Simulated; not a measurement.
An input (PBE/PAW, no spin-orbit coupling):

Input:
```yaml
crystal:
  lattice:
    - [4.0056947505, 0, 0]
    - [0, 4.0056947505, 0]
    - [0, 0, 4.1559698918]
  atoms:
    - { symbol: Al, position: [0, 0.5, 0.5] }
    - { symbol: Al, position: [0.5, 0.5, 0] }
    - { symbol: Al, position: [0.5, 0, 0.5] }
    - { symbol: Sc, position: [0, 0, 0] }
basis: { ecutwfc: 420, ecutrho_ratio: 4, xc_grid: 2, fft_grid_basis: typed }
kpoints: { mp_grid: { grid: [11, 11, 11] } }
hamiltonian:
  xc: pbe
  dispersion: none
  pseudopotentials: { kind: paw }
scf: { occupations: { method: fermi_dirac, width: 0.05 } }
relax: { f_tol: 0.005, max_steps: 50, cell: { stress_tol: 0.01, fix: [a, b, gamma] } }
output: { forces: true, stress: true }
checkpoint: { write: state.ck, write_every: 1000 }
```

Which set-up lines will the program print for symmetry, k-points, plane waves at Γ and bands?

Space group P4/mmm (ITA 123) with 16 operations, k-points 126 of 1331, 1317 plane waves at Γ, 14 bands.

And the final pressure?

3.78 GPa (compression positive).

Each relaxation kept the symmetry of its starting cell; stability was not tested. Cells without starting moments had no spin polarisation.
